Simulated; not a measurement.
MgS: pressure series

The parent structure is MgS in the rock salt structure (space group Fm-3m, No. 225; a = 5.203 Å).

Cell and atoms are relaxed at each pressure.

The values are results of r2SCAN (PAW, without spin-orbit coupling), not measurements.

Notes on the quantities. hole mass: degenerate bands, along [100].

| variant | electron mass | smallest direct gap | lattice parameter a | hole mass |
|---|---|---|---|---|
| base | 0.53 mₑ along k, 0.31 mₑ across (at X) | 4.64 eV | 5.203 Å | 0.28, 0.93, 0.93 mₑ (at Γ) |
| pressure −2 GPa | 0.52 mₑ along k, 0.30 mₑ across (at X) | 4.42 eV | 5.249 Å | 0.28, 0.96, 0.96 mₑ (at Γ) |
| pressure −1 GPa | 0.52 mₑ along k, 0.30 mₑ across (at X) | 4.53 eV | 5.225 Å | 0.28, 0.95, 0.95 mₑ (at Γ) |
| pressure 0.3 GPa | 0.52 mₑ along k, 0.30 mₑ across (at X) | ___ | 5.197 Å | 0.28, 0.93, 0.93 mₑ (at Γ) |
| pressure 0.7 GPa | 0.53 mₑ along k, 0.30 mₑ across (at X) | 4.71 eV | 5.188 Å | 0.28, 0.92, 0.92 mₑ (at Γ) |
| pressure 1.5 GPa | 0.56 mₑ along k, 0.31 mₑ across (at X) | 4.80 eV | 5.172 Å | 0.28, 0.92, 0.92 mₑ (at Γ) |
| pressure 3 GPa | 0.53 mₑ along k, 0.30 mₑ across (at X) | 4.94 eV | 5.143 Å | 0.28, 0.89, 0.89 mₑ (at Γ) |
| pressure 5 GPa | 0.53 mₑ along k, 0.30 mₑ across (at X) | ___ | 5.107 Å | 0.29, 0.88, 0.88 mₑ (at Γ) |
| pressure 7.5 GPa | 0.54 mₑ along k, 0.30 mₑ across (at X) | 5.35 eV | 5.066 Å | 0.29, 0.86, 0.86 mₑ (at Γ) |
| pressure 10 GPa | 0.54 mₑ along k, 0.30 mₑ across (at X) | ___ | 5.029 Å | 0.29, 0.84, 0.84 mₑ (at Γ) |

Question: Complete the table.

Answer: 
- pressure 0.3 GPa, smallest direct gap: 4.67 eV
- pressure 5 GPa, smallest direct gap: 5.13 eV
- pressure 10 GPa, smallest direct gap: 5.56 eV

Load acts through the strain it causes; cell and atoms are relaxed under it. Masses are band curvatures over ±0.01 Å⁻¹ around the edge. Along k means along the line from Γ to the band edge. The electron masses carry numerical scatter as large as their trend: the 0.56 mₑ at 1.5 GPa is not an effect of pressure. Stability against distortions was not tested. Competing high-pressure phases were not computed.
